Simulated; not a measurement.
**Rh: stress against strain**

Rh (fcc, Fm-3m, 14.068 Å³/atom at rest) under an equal strain ε in the (001) plane with the normal axis free, as in a coherent film. PBE in a plane-wave DFT program (PAW, default set), 420 eV, 29×29×29 Γ-centred mesh, Fermi-Dirac smearing 0.10 eV; ions are relaxed within the symmetry of each cell. Stress is positive for a compressed cell.

Here s stands for strain and y for stress xx.

```csv
strain (%),stress xx (GPa)
-1.50,6.94
-1.00,4.51
-0.50,2.19
0.00,0.00
0.50,-2.08
1.00,-4.03
1.50,-5.88
3.00,?
```

Fit y against s with a straight line, and predict the withheld value at s = 3.00.

Means: s 0, y 0.236. About the means, the sum of products is -29.905 and the sum of squares of s is 7.0000; the slope is their ratio. Least squares gives y = 0.236 - 4.2721·s. Residuals (row less fit): 0.296, 0.002, -0.182, -0.236, -0.180, 0.006, 0.292; standard error 0.243 (degrees of freedom: 5). The slope gives the biaxial elastic modulus of this plane = 427 ± 9 GPa. At the withheld row, y = 0.236 - 4.2721 × 3.0 = -12.580 GPa. The calculation gives -10.75 GPa, 1.830 GPa above the prediction (10.3 % of the range of y in the table). The row lies outside the fitted rows, so this is an extrapolation. From the scatter of the fitted rows alone, a prediction at this place has a standard error of 0.378 GPa, so the miss is 4.8 times that.

One order more, fitted to all 13 runs of the series, follows each within 0.02, so the miss is the next term of a smooth law. In a metal these values are sensitive to mesh and smearing; energies are taken to zero smearing, stresses follow the free energy. Rows are the converged runs of the series near zero and its far end; series whose fitted rows scatter by over a few per cent of the range, as at a crossing or softening among them, aren't shown in this form. Most that stay on the fit to the last digits aren't either.
